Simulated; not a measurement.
## ZrSe2: response to strain

Take ZrSe2 in the CdI2 type structure (space group P-3m1, No. 164; a = 3.735 Å, c = 6.032 Å; layered, stacked along the Cartesian z axis) as the base. Axes: x lies along a and z along c of the hexagonal cell.

Strains are applied to the cell and any free atomic positions relax.

Calculations: PBE-D3(BJ), scalar-relativistic without spin-orbit coupling.

Candidates:
(a) uniaxial strain ε_xx = −3.00 %
(b) uniaxial strain ε_xx = −1.50 %
(c) uniaxial strain ε_xx = +0.50 %
(d) uniaxial strain ε_xx = +1.00 %

Notes on the quantities. energy relative to the base: free energy F.

Q: Order them by energy relative to the base, highest first.

A: (a) uniaxial strain ε_xx = −3.00 % (+7.8 meV/atom), (b) uniaxial strain ε_xx = −1.50 % (+1.9 meV/atom), (d) uniaxial strain ε_xx = +1.00 % (+0.8 meV/atom), (c) uniaxial strain ε_xx = +0.50 % (+0.2 meV/atom)

Whether these cells are dynamically stable was not tested. The final runs are not spin-polarised.
